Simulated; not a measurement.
**How the band gap of BaTiO3 (R3m, No. 160, 5 atoms in the cell; start COD 9014074) moves with the method**

No measured value is used here.

Unless a cell is named, each level is at its own relaxed cell (LDA 12.28, PBEsol 12.69, r²SCAN 13.03, r²SCAN+rVV10 12.84 Å³/atom).

Q: Put these levels in order of the band gap that they give for BaTiO3 (R3m, No. 160, 5 atoms in the cell; start COD 9014074), smallest first: LDA, PBEsol, r²SCAN, r²SCAN+rVV10.

A: LDA (2.15 eV), PBEsol (2.32 eV), r²SCAN+rVV10 (2.74 eV), r²SCAN (2.87 eV)

Computed values are for a static lattice. Spin–orbit coupling is included only where a level's name says +SOC; with heavier elements it mostly lowers gaps and can invert bands.  Each level is taken at its own relaxed cell. Cutoffs differ between the levels. The program's density-functional and Hartree–Fock values are scalar-relativistic unless marked +SOC, with PAW data made under PBE.
